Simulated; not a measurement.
MgSe under load (space group I4/mmm), the program with r2SCAN with spin-orbit coupling, rigid bands. Condition of this run: uniaxial stress zz = 2 GPa (compression positive) (the target of the relaxation). Band gap 2.26 eV, N_c = 4.91e18 cm⁻³ and N_v = 1.94e19 cm⁻³ at 300 K, conductivity masses along z (a = (0.00, 2.75, 2.69) Å; b = (2.75, 0.00, 2.69) Å; c = (2.75, 2.75, 0.00) Å) of 0.453 mₑ (electrons) and 1.10 mₑ (holes). Take k_BT = 0.02585 eV.

### Question
What built-in voltage has an abrupt junction with N_A = 1e17 and N_D = 1e18 cm⁻³, all dopants ionised?

### Answer
V_bi = E_g/e − (k_BT/e) ln(N_c N_v/(N_A N_D)) = 2.26 − 0.02585 × 6.86 = 2.08 V, for the computed gap.

### Question
Find the intrinsic carrier density and the intrinsic Fermi level.

### Answer
n_i = √(N_c N_v) exp(−E_g/2k_BT) = 9.76e18 × exp(−43.71) = 1.0e0 cm⁻³. The level lies (k_BT/2) ln(N_v/N_c) = 18 meV from mid-gap (positive towards the conduction band). Each 0.1 eV added to the gap lowers n_i by a factor of 6.9.

### Question
A film of it is 3 nm thick, with its normal along the direction named. Estimate the confinement energies in an infinite well.

### Answer
ħ²π²/(2m t²) = 0.376 eV·nm²/(m/mₑ × t²) gives 92.2 meV for electrons and 38.0 meV for holes, so the gap would widen to about 2.39 eV. Finite barriers and nonparabolic bands lower this, and with several valleys or bands the heaviest mass along the normal sets the lowest level, not this average.

Rigid bands with the computed gap; masses take one relaxation time for all states.
